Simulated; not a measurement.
The reference is KF in the rock salt structure (space group Fm-3m, No. 225; a = 5.307 Å).

Calculations: PBEsol (PAW; 420 eV plane waves; spin-orbit coupling left out).

Base values:

The width of the top valence band comes out as 0.37 eV and the volume per atom is 18.68 Å³.

Now apply this change: cell and atoms relaxed at a pressure of 10 GPa.

Problem. How does this affect the width of the top valence band and volume per atom?

Solution. The width of the top valence band goes up by 0.24 eV to 0.61 eV; the volume per atom falls by 3.21 Å³ (18.68 Å³ → 15.47 Å³).

The levels and masses belong to the bands next to the band gap. Load acts through the strain it causes; cell and atoms are relaxed under it. Whether these cells are dynamically stable was not tested. No other phases were tried under pressure.
